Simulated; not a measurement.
## KZnF3: strain along the normal

KZnF3 (cubic perovskite, Pm-3m, 14.063 Å³/atom at rest) under an equal strain ε in the (111) plane with the normal axis free, as in a coherent film. PBE in a plane-wave DFT program (PAW, default set), 420 eV, 8×8×8 Γ-centred mesh, Fermi-Dirac smearing 0.05 eV; ions are relaxed within the symmetry of each cell.

Here s stands for strain and y for normal strain.

| strain (%) | normal strain (%) |
|---|---|
| -2.50 | ? |
| -1.00 | 0.89 |
| -0.50 | 0.44 |
| 0.00 | 0.00 |
| 0.50 | -0.42 |
| 1.00 | -0.84 |

Problem. Fit y against s with a straight line, and predict the withheld value at s = -2.50.

Solution. Means: s 0, y 0.014. About the means, the sum of products is -2.1600 and the sum of squares of s is 2.5000; the slope is their ratio. Least squares gives y = 0.014 - 0.8640·s. Residuals (row less fit): 0.012, -0.006, -0.014, -0.002, 0.010; standard error 0.013 (degrees of freedom: 3). The slope, -0.86 ± 0.01, is the elastic response of the normal axis. At the withheld row, y = 0.014 - 0.8640 × (-2.5) = 2.174%. The calculation gives 2.28%, 0.106% above the prediction (3.4 % of the range of y in the table). The row lies outside the fitted rows, so this is an extrapolation. From the scatter of the fitted rows alone, a prediction at this place has a standard error of 0.024%, so the miss is 4.4 times that.

One order more, fitted to all 11 runs of the series, follows each within 0.01, so the miss is the next term of a smooth law. The primitive cell can neither tilt nor turn polar against its symmetry, as such crystals can under strain. Rows are the converged runs of the series near zero and its far end; series whose fitted rows scatter by over a few per cent of the range, as at a crossing or softening among them, aren't shown in this form. Most that stay on the fit to the last digits aren't either.
